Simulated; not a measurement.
Base system: Cu in the fcc (Cu type) structure (space group Fm-3m, No. 225; a = 3.5768 Å; relaxed with 0.1 eV smearing). Axes: x, y, z lie along the cube axes.

The values are results of r2SCAN, without spin-orbit coupling, not measurements.

Strains are applied to the cell and any free atomic positions relax.

One change was made to it. Results:

| quantity | base | after |
|---|---|---|
| energy relative to the base (free energy F) | 0 meV/atom | +1.7 meV/atom |
| shortest interatomic distance | 2.529 Å | 2.510 Å |

Q: What was done to the base?
A. uniaxial strain ε_zz = −2.50 %
B. uniaxial strain ε_zz = −2.00 %
C. uniaxial strain ε_zz = −1.50 %

A: C, uniaxial strain ε_zz = −1.50 %. For comparison, the energy relative to the base in the other runs: uniaxial strain ε_zz = −2.00 % gives +3.0 meV/atom; uniaxial strain ε_zz = −2.50 % gives +4.7 meV/atom.

Whether these cells are dynamically stable was not tested. The final runs are not spin-polarised.
